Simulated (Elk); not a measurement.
Worked example: self-consistent single point of C (Fd-3m, 2 atoms in the cell) in Elk.

Method: PBEsol, all-electron FP-LAPW, Elk's shipped species files, APW+lo basis with extra local orbitals (Elk).

```yaml
crystal:
  lattice:
    - [0.00000, 1.75545, 1.75545]
    - [1.75545, 0.00000, 1.75545]
    - [1.75545, 1.75545, 0.00000]
  atoms:
    - { symbol: C, position: [0.50000, 0.50000, 0.50000] }
    - { symbol: C, position: [0.75000, 0.75000, 0.75000] }
```

Reference input (self-consistent single point, DFT, PBE, all-electron FP-LAPW, Elk's shipped species files, APW+lo basis with extra local orbitals): xctype = 20; rgkmax = 8; stype = 3; swidth = 0.00183747 Ha; ngridk = 13 13 13; gmaxvr = 16 1/bohr; nxlo = 2; lorbcnd = true; lmaxi = 2. This run's input differs from it in these lines:

```diff
@@ -4,3 +4,3 @@
 xctype
-  20
+  22
```

Log, with long lists cut:

```
│ Self-consistent loop started │
│ Loop number : 1 │
 total energy                :     -77.9332922349
│ Loop number : 2 │
 total energy                :     -77.9119558432
RMS change in Kohn-Sham potential (target) :    5.590738719     (  0.1000000000E-05)
Absolute change in total energy (target)   :   0.2133639173E-01 (  0.1000000000E-03)
│ Loop number : 3 │
 total energy                :     -76.8498536731
RMS change in Kohn-Sham potential (target) :    2.906757544     (  0.1000000000E-05)
Absolute change in total energy (target)   :    1.067436268     (  0.1000000000E-03)
│ Loop number : 4 │
   [... lines left out ...]
Absolute change in total energy (target)   :   0.2822104747E-03 (  0.1000000000E-03)
│ Loop number : 13 │
 total energy                :     -75.9136831711
RMS change in Kohn-Sham potential (target) :   0.1737111142E-05 (  0.1000000000E-05)
Absolute change in total energy (target)   :   0.1090468510E-03 (  0.1000000000E-03)
│ Loop number : 14 │
 total energy                :     -75.9136826693
RMS change in Kohn-Sham potential (target) :   0.2209663301E-06 (  0.1000000000E-05)
Absolute change in total energy (target)   :   0.2776351280E-04 (  0.1000000000E-03)
Convergence targets achieved

│ Loop number : 15 │

Energies :
 Fermi                       :     0.503375590246
 total energy                :     -75.9136829286

Density of states at Fermi energy :   0.5440862205E-07
 (states/Hartree/unit cell)

Estimated indirect band gap :   0.1514370500
 from k-point      1 to k-point     44
Estimated direct band gap   :   0.2087584006
 at k-point      1

Charges :
 core                        :    4.000000000
 valence                     :    8.000000000
 interstitial                :    3.288008766
 muffin-tins (core leakage)
  species :    1 (C)
   atom    1                 :    4.355995617     (  0.1120916693E-03)
   atom    2                 :    4.355995617     (  0.1120916693E-03)
 total in muffin-tins        :    8.711991234
 total calculated charge     :    11.99532628
 total charge                :    12.00000000
 error                       :   0.4673721100E-02

│ Self-consistent loop stopped │
```

The run converged in 15 iterations. The count includes the last loop, which Elk runs after its targets are met. Against the reference run the gap on the mesh goes from 4.261 to 4.121 eV.

The starting cell comes from a database of computed structures (which also holds hypothetical and non-ambient phases and stackings), without a prior relaxation at this level. Its lattice was rescaled by a random factor within 2.5 % of one. Values depend on the basis (sphere radii, cutoffs, local orbitals), which need not be converged.
